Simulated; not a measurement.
Structure of liquid or glassy (it is in mid-quench) Ti4Zr4Hf4Nb4Ta4O44 (periodic cell): The frame is taken from the quench, at a set temperature of 1885 K (mean kinetic temperature of the ramp that ends there 2158 K), run with the CHGNet potential and a short-range wall. O atoms were pushed apart under 1.9 Å during the dynamics, to hinder bonds among them. The volume is set by the preparation, not predicted. It is a model cell: composition and starting density were chosen by hand, and all elements were melted together. The stretch lasted under a few ps.

```
CELL_PARAMETERS angstrom
      9.40106     0.00000     0.00000
      0.00000     9.40106     0.00000
      0.00000     0.00000     9.40106
ATOMIC_POSITIONS crystal
  Ti 0.11281 0.95771 0.60068
  Ti 0.72499 0.12842 0.64316
  Ti 0.53843 0.33641 0.02611
  Ti 0.97023 0.27639 0.75864
  Zr 0.50137 0.00610 0.48403
  Zr 0.33302 0.70755 0.50701
  Zr 0.30614 0.51075 0.83455
  Zr 0.70016 0.99109 0.04575
  Hf 0.12735 0.65083 0.16235
  Hf 0.00166 0.65428 0.76366
  Hf 0.34393 0.20499 0.77831
  Hf 0.21105 0.34829 0.42023
  Nb 0.69030 0.46171 0.74605
  Nb 0.09118 0.95399 0.99652
  Nb 0.83231 0.79667 0.38411
  Nb 0.44891 0.78447 0.12725
  Ta 0.53619 0.36649 0.39710
  Ta 0.92424 0.42125 0.35277
  Ta 0.15007 0.29042 0.08307
  Ta 0.63350 0.78099 0.69070
  O  0.52318 0.92067 0.28977
  O  0.15053 0.17602 0.24508
  O  0.01341 0.73701 0.01567
  O  0.66073 0.72235 0.49295
  O  0.15866 0.91245 0.17106
  O  0.29578 0.66246 0.01486
  O  0.25641 0.08853 0.95226
  O  0.31730 0.33546 0.96248
  O  0.05126 0.88564 0.78244
  O  0.38353 0.19703 0.46848
  O  0.49088 0.41868 0.19970
  O  0.01856 0.20043 0.93965
  O  0.48214 0.91301 0.99253
  O  0.06365 0.48972 0.88612
  O  0.41416 0.50802 0.46860
  O  0.79416 0.30253 0.83462
  O  0.48322 0.36830 0.81964
  O  0.73369 0.41504 0.32286
  O  0.54732 0.61279 0.77455
  O  0.77673 0.94922 0.27434
  O  0.63940 0.18101 0.46551
  O  0.92713 0.11474 0.64966
  O  0.93809 0.34155 0.15899
  O  0.80280 0.67004 0.81889
  O  0.27321 0.92460 0.47225
  O  0.66138 0.36470 0.58821
  O  0.89965 0.62646 0.27865
  O  0.21813 0.45294 0.17214
  O  0.16307 0.13825 0.67163
  O  0.51603 0.12878 0.68794
  O  0.71815 0.97267 0.81424
  O  0.22561 0.39261 0.69041
  O  0.12166 0.53111 0.39689
  O  0.71514 0.95655 0.56432
  O  0.66521 0.45617 0.98513
  O  0.02963 0.26806 0.46887
  O  0.89071 0.47607 0.62474
  O  0.90539 0.97859 0.05183
  O  0.63374 0.17592 0.07488
  O  0.98977 0.84085 0.48721
  O  0.44676 0.83861 0.64834
  O  0.18900 0.68118 0.65405
  O  0.28513 0.76770 0.30480
  O  0.59631 0.66443 0.14122
```

Method: PBE, scalar-relativistic without spin-orbit coupling (plane waves to 420 eV, PAW). Sampling: the zone centre alone; Fermi-Dirac width 0.1 eV; no spin polarisation.

**Question.** What static pressure (without the ions' kinetic part) does the frame have on this sampling and cutoff?

**Answer.** 1.38 GPa

**Question.** Give the DFT forces beside those of the CHGNet potential, and the mean absolute difference of the components.

**Answer.** 
| atom | Fx | Fy | Fz | Fx CHGNet | Fy CHGNet | Fz CHGNet |
|---|---|---|---|---|---|---|
| Ti1 | 0.69 | 1.93 | 0.91 | 0.50 | 1.76 | 1.05 |
| Ti2 | -0.17 | 0.77 | 2.09 | -0.05 | 0.98 | 1.85 |
| Ti3 | 0.38 | 1.03 | 0.55 | 0.06 | 0.85 | 0.67 |
| Ti4 | 2.24 | -0.20 | 0.58 | 2.20 | 0.01 | 0.29 |
| Zr5 | -2.09 | 1.13 | -2.65 | -2.05 | 0.81 | -1.81 |
| Zr6 | -1.65 | 0.94 | -2.39 | -1.31 | 0.80 | -1.66 |
| Zr7 | 0.43 | 2.46 | 0.95 | 0.32 | 3.17 | 1.28 |
| Zr8 | -0.48 | -1.12 | -0.36 | -0.46 | -1.55 | -0.70 |
| Hf9 | 1.17 | 1.92 | 1.55 | 0.99 | 1.78 | 1.30 |
| Hf10 | 0.06 | -0.72 | 2.33 | -0.24 | -0.55 | 2.01 |
| Hf11 | -1.99 | -2.52 | -0.32 | -1.58 | -2.58 | -0.72 |
| Hf12 | 1.50 | -3.38 | 0.16 | 1.06 | -3.32 | 0.50 |
| Nb13 | 2.86 | 1.05 | 4.05 | 2.52 | 2.03 | 4.91 |
| Nb14 | -0.37 | -0.11 | 0.44 | -0.35 | 0.11 | -0.51 |
| Nb15 | -2.27 | 1.03 | -2.55 | -2.49 | 0.40 | -1.91 |
| Nb16 | -0.88 | -2.02 | 3.60 | -1.08 | -2.17 | 3.98 |
| Ta17 | 2.67 | -2.17 | -1.65 | 2.85 | -2.19 | -1.69 |
| Ta18 | -0.29 | -0.68 | -2.31 | 0.09 | -1.00 | -2.01 |
| Ta19 | -3.73 | -3.46 | 1.09 | -3.48 | -3.51 | 0.43 |
| Ta20 | 3.56 | 2.98 | 2.47 | 3.85 | 1.90 | 2.43 |
| O21 | -1.08 | -0.13 | -0.05 | -0.82 | -0.08 | -0.53 |
| O22 | 1.88 | 2.12 | -0.81 | 1.82 | 2.12 | -0.71 |
| O23 | 0.47 | 0.06 | -1.89 | 0.76 | -0.36 | -1.32 |
| O24 | 0.56 | -1.08 | 1.19 | 0.45 | -1.14 | 0.73 |
| O25 | -0.69 | -0.58 | -1.89 | 0.01 | -0.83 | -0.93 |
| O26 | 0.57 | 0.17 | -0.40 | 0.28 | 0.30 | -0.03 |
| O27 | -0.15 | -0.21 | -0.34 | -0.03 | 0.23 | -0.32 |
| O28 | -0.61 | 0.07 | 1.15 | -0.50 | 0.12 | 0.77 |
| O29 | 0.88 | -0.67 | -0.89 | 0.84 | -1.00 | -0.99 |
| O30 | -0.03 | 3.34 | -1.94 | -0.54 | 3.42 | -1.96 |
| O31 | -0.63 | -1.92 | 2.99 | -0.53 | -1.94 | 2.81 |
| O32 | 0.59 | 0.49 | -1.51 | 0.68 | 0.02 | -1.35 |
| O33 | 1.70 | 0.71 | -1.12 | 1.57 | 1.22 | -1.78 |
| O34 | 1.30 | 0.27 | -0.61 | 1.25 | 0.22 | -0.41 |
| O35 | 0.13 | -0.73 | 0.37 | -0.13 | -0.79 | 0.30 |
| O36 | -0.66 | -1.04 | -1.80 | -0.33 | -1.29 | -1.57 |
| O37 | 2.25 | 0.75 | -1.85 | 1.56 | 0.63 | -1.66 |
| O38 | -2.54 | -0.48 | 1.95 | -2.86 | -0.62 | 2.21 |
| O39 | -1.85 | 0.63 | -0.94 | -2.16 | 1.14 | -0.83 |
| O40 | 1.60 | -2.50 | 1.03 | 1.03 | -1.71 | 0.52 |
| O41 | 0.39 | -1.60 | -2.92 | 0.66 | -0.77 | -2.64 |
| O42 | -2.30 | 0.69 | 0.43 | -1.52 | 0.58 | 0.47 |
| O43 | 1.86 | 1.79 | 2.85 | 2.21 | 1.62 | 2.72 |
| O44 | -3.09 | 0.49 | -2.52 | -2.51 | 0.42 | -2.28 |
| O45 | -0.81 | 1.46 | 3.46 | -1.09 | 1.66 | 3.44 |
| O46 | -1.98 | 1.15 | -0.62 | -2.23 | -0.03 | -2.15 |
| O47 | 0.46 | 1.58 | 0.78 | 0.83 | 1.35 | 0.37 |
| O48 | -0.24 | 0.38 | 0.99 | -0.47 | 0.77 | 1.38 |
| O49 | 1.55 | -1.30 | -0.04 | 1.29 | -1.16 | -0.08 |
| O50 | 0.27 | -0.94 | 1.17 | -0.19 | -0.92 | 1.54 |
| O51 | -1.19 | -1.62 | 0.06 | -1.18 | -1.40 | 0.10 |
| O52 | 0.63 | -1.13 | -1.63 | 0.41 | -1.70 | -2.10 |
| O53 | -1.32 | 0.89 | 0.18 | -0.92 | 1.12 | 0.03 |
| O54 | -0.52 | -2.21 | -1.28 | -0.50 | -2.43 | -1.17 |
| O55 | 0.45 | 0.47 | -0.99 | 0.59 | 0.58 | -1.15 |
| O56 | -1.38 | 2.17 | -1.38 | -1.15 | 2.20 | -1.20 |
| O57 | 0.58 | 0.92 | 1.41 | 0.94 | 0.72 | 1.09 |
| O58 | 0.10 | 1.00 | -0.52 | -0.16 | 1.20 | -0.40 |
| O59 | -0.16 | 0.29 | 0.04 | -0.18 | 0.78 | 0.36 |
| O60 | -0.19 | 0.11 | 0.50 | 0.53 | 0.50 | 0.64 |
| O61 | 0.83 | 0.05 | 0.11 | 0.55 | 0.48 | 0.37 |
| O62 | 0.74 | -0.57 | 0.30 | 0.44 | -0.45 | 0.66 |
| O63 | 0.92 | -4.54 | -1.35 | 0.46 | -4.21 | -2.33 |
| O64 | -0.93 | 2.31 | -0.17 | -0.49 | 1.74 | -0.26 |
(forces in eV/Å)
Mean absolute difference 0.297 eV/Å against an r.m.s. DFT component of 1.55 eV/Å.
